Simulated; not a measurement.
## A computed series for Be12Mo: response to strain

Base system: Be12Mo (space group I4/mmm, No. 139; a = 7.182 Å, c = 4.182 Å; a cell from a computed database, its experimental status unchecked). Axes: x, y, z lie along a, b, c of the conventional cell.

Strains are applied to the cell and any free atomic positions relax; under biaxial strain the out-of-plane vector relaxes too.

Level of theory: Kohn–Sham DFT with the PBEsol functional, run with PAW and 420 eV plane waves, scalar-relativistic without spin-orbit coupling.

Notes on the quantities. pressure: mean of the normal stresses, compression positive; energy relative to the base: free energy F.

```tsv
change	pressure	volume per atom	energy relative to the base	space group
base	0.0 GPa	8.30 Å³	0 meV/atom	I4/mmm (No. 139)
biaxial strain −0.37 %, plane normal [001], relaxed out of plane	0.9 GPa	8.25 Å³	+0.3 meV/atom	I4/mmm (No. 139)
isotropic strain −0.50 %	2.2 GPa	8.17 Å³	+0.9 meV/atom	I4/mmm (No. 139)
isotropic strain +4.84 %	-15.8 GPa	9.56 Å³	+69 meV/atom	I4/mmm (No. 139)
uniaxial strain ε_xx = −1.58 %	2.4 GPa	8.17 Å³	+2.7 meV/atom	Immm (No. 71)
```

A biaxial case was relaxed in a doubled cell and then solved in the primitive one. Without a gap, meshes like the base's 10×10×10 leave anisotropic stresses uncertain by several tenths of a GPa, and small strain energies with them. Whether these cells are dynamically stable was not tested. The base started in C2/m and relaxed to I4/mmm at this level. The final runs are not spin-polarised.
